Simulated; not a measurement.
## L1₀ (CuAu-type) PtMn

The numbers are results of PBE-D3(BJ) (plane waves, PAW), not measurements.

Settings: plane-wave cutoff 520 eV, spin-polarised start, scalar-relativistic PAW data made under PBE.

Cell (relaxed at this level):

```yaml
crystal:
  lattice:
    - [2.89660, 0.00000, 0.00000]
    - [0.00000, 2.89660, 0.00000]
    - [0.00000, 0.00000, 3.48646]
  atoms:
    - { symbol: Mn, position: [0.00000, 0.00000, 0.00000] }
    - { symbol: Pt, position: [0.50000, 0.50000, 0.50000] }
```

```yaml
equilibrium lattice constant a (two-atom tetragonal cell): 2.897 Å
c axis length (two-atom tetragonal cell): 3.486 Å
```

Note: the magnetic order was assumed, not searched for or taken from measurement; a distance lies near a switch of the dispersion term, which can move the cell.

Spin–orbit coupling is not included.

The computed numbers hold no vibrational or temperature effects.

Computing time: very roughly 6 core-minutes.
